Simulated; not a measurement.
Starting structure for H on the 1x1 (111) surface of fcc Pt, one in a 1x1 cell, started at the site 'hollow Pt-Pt-Pt over Pt at depth 2.3 Å'.

```
CELL_PARAMETERS angstrom
      2.80721     0.00000     0.00000
     -1.40361     2.43112     0.00000
      0.00000     0.00000    26.00000
ATOMIC_POSITIONS crystal
  Pt 0.33333 0.66667 0.36788
  Pt 0.66667 0.33333 0.45641
  Pt 0.00000 0.00000 0.54359
  Pt 0.33333 0.66667 0.63212
  H  0.00000 0.00000 0.66212
```

Method: PBE (plane waves to 420 eV, PAW).

Slab: 5 atoms, 6.9 Å thick at the start under the adsorbate (thin: gaps and levels are the slab's own); k 12x12x1, smearing 0.1 eV, dipole-corrected; 2 atoms held, the rest relaxed; symmetry of the start imposed; no spin, no spin-orbit, no U, no dispersion correction. Held atoms (counted from 1): 1, 2.

### Question
Which atoms move most when this structure relaxes, how far, and what energy is gained?

### Answer
the energy falls by 0.069 eV. At the end it is bonded to 3 Pt. In PBE this state lies 0.06 eV over the lowest of the starts that converged ('hollow Pt-Pt-Pt over Pt at depth 4.6 Å'). Moves over a fifth of the largest (Å, atoms counted from 1):

```json
[
 {"atom": "H5", "Δx": "0.00", "Δy": "0.00", "Δz": "0.24"},
 {"atom": "Pt4", "Δx": "0.00", "Δy": "0.00", "Δz": "0.12"}
]
```

Path of the relaxation:

| step | E − E_final (eV) | largest force component (eV/Å) |
|---|---|---|
| 1 | 0.069 | 0.641 |
| 2 | 0.015 | 0.531 |
| 3 | 0.001 | 0.091 |
| 4 | 0.000 | 0.002 |
